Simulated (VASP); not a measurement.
# GaSb: stress against strain

GaSb (zinc blende, F-43m, 28.754 Å³/atom and stress up to 0.22 GPa in the relaxed cell, cube axes along x, y and z) under a strain ε along a cube axis (axis z), the other axes held. r2SCAN in VASP (plane waves, PAW), 480 eV, 10×10×10 Γ-centred mesh, Gaussian smearing 0.05 eV; ions are relaxed, or left where forces stay under 0.02 eV/Å, within the symmetry of each cell. Stress is positive for a compressed cell.

Here s stands for strain and y for stress zz.

| strain (%) | stress zz (GPa) |
|---|---|
| -1.50 | 1.55 |
| -1.00 | 1.10 |
| -0.50 | 0.65 |
| 0.00 | 0.22 |
| 0.50 | -0.21 |
| 1.00 | -0.64 |
| 1.50 | -1.07 |
| 3.00 | ? |

### Question
Fit y against s with a straight line, and predict the withheld value at s = 3.00.

### Answer
Means: s 0, y 0.229. About the means, the sum of products is -6.1000 and the sum of squares of s is 7.0000; the slope is their ratio. Least squares gives y = 0.229 - 0.8714·s. Residuals (row less fit): 0.014, 0.000, -0.015, -0.009, -0.003, 0.002, 0.008; standard error 0.011 (degrees of freedom: 5). The slope gives the elastic constant C11 = 87.1 ± 0.4 GPa (± standard error of the fit, which holds the terms cut off). At the withheld row, y = 0.229 - 0.8714 × 3.0 = -2.385 GPa. The calculation gives -2.32 GPa, 0.065 GPa above the prediction (1.7 % of the range of y in the table). The row lies outside the fitted rows, so this is an extrapolation. From the scatter of the fitted rows alone, a prediction at this place has a standard error of 0.017 GPa, so the miss is 3.8 times that.

A polynomial of degree 2 through the 12 other runs of the series gives -2.31 there, so most of the miss is curvature that the fit leaves out. Spin-orbit coupling is left out, which can shift these values for the heavy elements here. Rows are the converged runs of the series near zero and its far end, less any whose ions stayed unrelaxed beside relaxed ones; series whose fitted rows scatter by over a few per cent of the range, as at a crossing or softening among them, aren't shown in this form. Most that stay on the fit to the last digits aren't either.
